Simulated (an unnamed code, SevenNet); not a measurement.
For AlB2-type AlB2, the machine-learned potential SevenNet-0 (trained on PBE and PBE+U data) gives:

| Property | Value |
|---|---|
| lattice constant a | 3.013 Å |
| c axis length | 3.264 Å |

Task: What does HSE06 in the unnamed code (PAW) give for the same quantities?

Result: 
- lattice constant a: 2.992 Å (falls by 0.7 %)
- lattice parameter c: 3.274 Å (goes up by 0.3 %)

For comparison: lattice constant a 3.006 Å (measured, 300 K, not corrected to a static lattice, Al-deficient sample, Al0.89B2; as tabulated in Loa et al. (2002), arXiv:cond-mat/0206051); lattice parameter c 3.255 Å (measured, 300 K, not corrected to a static lattice, Al-deficient sample, Al0.89B2; as tabulated in Loa et al. (2002), arXiv:cond-mat/0206051).

Changes are worked out from the printed values.

Unless a cell is named, each level is at its own relaxed cell (SevenNet-0 8.55, HSE06 8.46 Å³/atom).

The unnamed code's density-functional and Hartree–Fock values are scalar-relativistic unless marked +SOC, with PAW data made under PBE.

The unnamed code is a first-principles code.
